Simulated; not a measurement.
ZnO: response to strain

Base system: ZnO in the wurtzite structure (space group P6_3mc, No. 186).

```yaml
crystal:
  lattice:
    - [3.27960, 0.00000, 0.00000]
    - [-1.63980, 2.84021, 0.00000]
    - [0.00000, 0.00000, 5.29330]
  atoms:
    - { symbol: Zn, position: [0.66667, 0.33333, 0.00215] }
    - { symbol: Zn, position: [0.33333, 0.66667, 0.50215] }
    - { symbol: O, position: [0.66667, 0.33333, 0.62305] }
    - { symbol: O, position: [0.33333, 0.66667, 0.12305] }
```

Cartesian axes are those of the cell as printed.

Strains are applied to the cell and any free atomic positions relax; under biaxial strain the out-of-plane vector relaxes too; under stress the whole cell relaxes.

Method: PBE, no SOC.

Notes on the quantities. pressure: mean of the normal stresses, compression positive.

```csv
change,electron mass,pressure,band gap
base,0.14 mₑ (at Γ),0.00 GPa,0.74 eV
"biaxial strain −2.17 %, plane normal [001], relaxed out of plane",0.14 mₑ (at Γ),3.14 GPa,0.71 eV
"biaxial strain +2.57 %, plane normal [001], relaxed out of plane","0.14 mₑ out of plane, 0.13 mₑ in plane (at Γ)",-3.38 GPa,0.75 eV
"biaxial strain +3.58 %, plane normal [001], relaxed out of plane","0.14 mₑ out of plane, 0.13 mₑ in plane (at Γ)",-4.54 GPa,0.75 eV
isotropic strain −1.02 %,0.14 mₑ (at Γ),4.24 GPa,0.79 eV
isotropic strain −0.28 %,0.14 mₑ (at Γ),1.11 GPa,0.76 eV
uniaxial strain ε_yy = +3.63 %,"0.12 mₑ along x, 0.13 mₑ along y, 0.13 mₑ along z (at Γ)",(withheld),0.66 eV
uniaxial strain ε_zz = +0.31 %,0.14 mₑ (at Γ),-0.39 GPa,0.74 eV
"uniaxial stress, 8 GPa tension along x","0.12 mₑ along y, 0.13 mₑ across (at Γ)",–,(withheld)
tensor shear ε_xz = +1.96 %,–,-0.04 GPa,(withheld)
```

### Question
What belongs in the blanks?

### Answer

- uniaxial strain ε_yy = +3.63 %, pressure: -4.35 GPa
- uniaxial stress, 8 GPa tension along x, band gap: 0.65 eV
- tensor shear ε_xz = +1.96 %, band gap: 0.72 eV

Masses are band curvatures over ±0.01 Å⁻¹ around the edge. Beyond what the load breaks, stability against distortions was not tested.
